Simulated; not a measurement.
# H2 on the (0001) surface of quartz-type GeO2 (a metastable polymorph) (every outer O closed by H; a constructed slab, bottom: O), one in a cell of 22 Å², started at the site 'top H #2'

Host crystal: quartz-type GeO2, with a band gap (PBE, scalar-relativistic without spin-orbit coupling).

These are PBE with D3(BJ) dispersion (plane waves to 420 eV, PAW) values and carry that method's errors.

Set-up: 20 atoms, 8.0 Å thick at the start with caps and adatoms under the adsorbate (thin: gaps and levels are the slab's own); mesh 5x5x1; 0.01 eV smearing; dipole correction on; 9 atoms held, the rest relaxed; no symmetry held; no spin, no spin-orbit, no U. At the end no host atom lies within bonding distance. In D3-corrected PBE it is, or lies within 0.03 eV of, the lowest of the starts that converged.

```json
{
 "adsorption energy against H2(g)": "-0.078 eV",
 "gap_of_the_slab_on_its_k_mesh": "3.68 eV",
 "highest_filled_level_below_the_top_vacuum_level": "8.10 eV",
 "change_of_the_step_from_the_bottom_to_the_top_vacuum_level_against_the_clean_slab": "-0.060 eV",
 "energy_released_by_relaxation": "0.33 eV",
 "height of the binding atom over the mean of the host atoms within 0.3 Å of the top one": "1.843 Å",
 "nearest_host_atoms_of_the_binding_atom": "H at 2.84 Å, H at 2.85 Å, O at 3.02 Å",
 "largest_move_of_a_host_atom": "0.09 Å",
 "caution": "the clean host was not checked against rearrangement in a larger or rattled cell",
 "note": "in the relaxation the adsorbate left its starting site by 2.2 Å",
 "cost": "about 19 core-minutes (a rough figure)"
}
```

A negative adsorption energy means that the adsorbate is more stable on the surface than in its reference.
